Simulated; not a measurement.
# P₂O₅ (Fdd2, No. 43)

Computed with PBE-D3(BJ) (plane waves, PAW).

Run with plane-wave cutoff 500 eV, scalar-relativistic PAW data made under PBE.

Cell: relaxed at this level.

```json
{
 "equilibrium_volume_per_atom": "12.75 Å³/atom"
}
```

Computed values are for the static lattice.

The program is a first-principles code.
